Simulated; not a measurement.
Consider CdTe in the rock salt structure (space group Fm-3m, No. 225; a = 6.0237 Å; a model cell; relaxed with 0.1 eV smearing).

Calculations: PBE-D3(BJ) (plane waves to 420 eV, PAW, spin-orbit coupling left out).

Before the change:

```
Quantity    Value
--------  -------
Pressure  0.0 GPa
Band gap     zero
```

One thing is altered: the cell is scaled by 1.0267 in all directions; the atoms relax in the strained cell.

Task: Estimate the effect on the energy relative to the base.

Result: The energy increases by 27 meV/atom.

Task: Predict the new pressure.

Result: The pressure goes from zero to -3.5 GPa.

Task: What does the calculation give for the band gap after the change?

Result: The band gap stays zero.

Stability against distortions was not tested. The base started in Pnma and relaxed to Fm-3m at this level. The final runs are not spin-polarised. This is not the structure that CdTe has at room temperature and ambient pressure.

The program is a code for electronic structure.
